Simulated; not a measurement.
The reference is ZnSe in the zinc blende structure (space group F-43m, No. 216; a = 5.634 Å). Axes: x, y, z lie along the cube axes.

Computed with PBEsol (plane waves to 420 eV, PAW, no spin-orbit coupling).

The change: uniaxial strain ε_zz = +0.89 %, all other strain components held at zero; the atoms relax in the strained cell.

Problem. Predict the stress tensor and what it implies for the stiffness.

Solution. Stress of the strained cell less that of the base (GPa, compression positive):
```
  -0.46    0.00    0.00
   0.00   -0.46    0.00
   0.00    0.00   -0.78
```

Then −Δσ_ii/ε with ε = 0.0089 gives relaxed-ion elastic constants: C33 ≈ 88 GPa, C13 ≈ 52 GPa and C23 ≈ 52 GPa.

No phonon test of stability was made.

The program is a code for electronic structure.
